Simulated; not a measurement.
Levels about the gap of amorphous Al28O42Cu2 (72 atoms in a cell of 787 Å³, 3.28 g/cm³; zone centre alone, so wide bands show as single levels with stretches between that a denser mesh fills), at the geometry that PBE relaxed, where it gives -0.1 GPa on a denser mesh. The participation number counts the atoms over which a state spreads; weights are charges in smoothed Voronoi cells. The levels come from a single point, so bond lengths are those of that geometry. Method of the levels: PBE, scalar-relativistic without spin-orbit coupling. Sampling: the zone centre alone; Fermi-Dirac width 0.02 eV; no spin polarisation.

Preparation: random packing, a CHGNet melt and quench, and a DFT relaxation. O atoms were pushed apart under 1.9 Å during the dynamics, to hinder bonds among them. The hot cell started wider than the set density and was brought back towards it in steps. It is the lowest in DFT energy of 2 quenches. It is a model cell: composition and starting density were chosen by hand, and all elements were melted together. No dispersion term was used. Its density started from a set value of 3.28 and ended at 3.28 g/cm³. The quench (nominally 340 K/ps over its main leg) was far faster than any real one, so the model tends to hold more defects than a real film. A cell of this size samples the disorder only roughly. The volume was free in the relaxation, at fixed shape. Stress components on the final sampling reach 1.7 GPa. On a 2×2×2 Γ-centred mesh force components of up to 0.40 eV/Å stay, since the relaxation ran on the zone centre alone.

```json
[
 {"E - E(highest filled), eV": "-1.09", "filling": "filled", "participation number": "1.2", "largest on": "Cu, 2 neighbours", "weight Cu": "0.95", "weight O": "0.04", "weight Al": "0.01"},
 {"E - E(highest filled), eV": "-0.98", "filling": "filled", "participation number": "1.4", "largest on": "Cu, 3 neighbours", "weight Cu": "0.88", "weight O": "0.10", "weight Al": "0.02"},
 {"E - E(highest filled), eV": "-0.94", "filling": "filled", "participation number": "1.2", "largest on": "Cu, 2 neighbours", "weight Cu": "0.94", "weight O": "0.06", "weight Al": "0.01"},
 {"E - E(highest filled), eV": "-0.78", "filling": "filled", "participation number": "1.3", "largest on": "Cu, 2 neighbours", "weight Cu": "0.87", "weight O": "0.12", "weight Al": "0.02"},
 {"E - E(highest filled), eV": "-0.67", "filling": "filled", "participation number": "1.4", "largest on": "Cu, 2 neighbours", "weight Cu": "0.85", "weight O": "0.14", "weight Al": "0.02"},
 {"E - E(highest filled), eV": "-0.44", "filling": "filled", "participation number": "2.3", "largest on": "Cu, 2 neighbours", "weight Cu": "0.71", "weight O": "0.23", "weight Al": "0.06"},
 {"E - E(highest filled), eV": "0.00", "filling": "filled", "participation number": "7.1", "largest on": "Cu, 3 neighbours", "weight Cu": "0.46", "weight O": "0.35", "weight Al": "0.20"},
 {"E - E(highest filled), eV": "1.70", "filling": "empty", "participation number": "44.0", "largest on": "Cu, 3 neighbours", "weight Cu": "0.12", "weight O": "0.51", "weight Al": "0.37"},
 {"E - E(highest filled), eV": "2.73", "filling": "empty", "participation number": "14.7", "largest on": "Cu, 3 neighbours", "weight Cu": "0.19", "weight O": "0.45", "weight Al": "0.36"},
 {"E - E(highest filled), eV": "3.13", "filling": "empty", "participation number": "19.8", "largest on": "Al, 5 neighbours", "weight Cu": "0.04", "weight O": "0.54", "weight Al": "0.42"},
 {"E - E(highest filled), eV": "3.29", "filling": "empty", "participation number": "29.1", "largest on": "Al, 4 neighbours", "weight Cu": "0.07", "weight O": "0.53", "weight Al": "0.40"},
 {"E - E(highest filled), eV": "3.38", "filling": "empty", "participation number": "26.9", "largest on": "Cu, 3 neighbours", "weight Cu": "0.15", "weight O": "0.51", "weight Al": "0.33"},
 {"E - E(highest filled), eV": "3.67", "filling": "empty", "participation number": "39.0", "largest on": "Al, 5 neighbours", "weight Cu": "0.06", "weight O": "0.57", "weight Al": "0.37"},
 {"E - E(highest filled), eV": "3.86", "filling": "empty", "participation number": "20.1", "largest on": "Cu, 2 neighbours", "weight Cu": "0.19", "weight O": "0.53", "weight Al": "0.27"}
]
```

Most localised among these is the filled level at -1.09 eV, on a Cu atom, which has 2 neighbours (O 1.87 Å, O 1.88 Å).
